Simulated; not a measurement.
The parent structure is AlN in the wurtzite structure (space group P6_3mc, No. 186; a = 3.130 Å, c = 5.018 Å). Axes: x lies along a and z along c of the hexagonal cell.

Calculations: PBE (plane waves to 420 eV, PAW, no spin-orbit coupling).

Before the change:

The band gap comes out as 4.03 eV.

Perturbation: tensor shear ε_xz = +1.52 % (engineering shear γ = 0.0304); the atoms relax in the strained cell.

What does the calculation give for the stress and band gap after the change?

The stress (xx, yy, zz, yz, xz, xy; compression positive) amounts to (-0.13, 0.03, 0.13, 0.00, -3.39, 0.00) GPa; the band gap shrinks by 0.047 eV, from 4.03 eV to 3.99 eV.

Stability against distortions was not tested.

The program is an electronic-structure code.
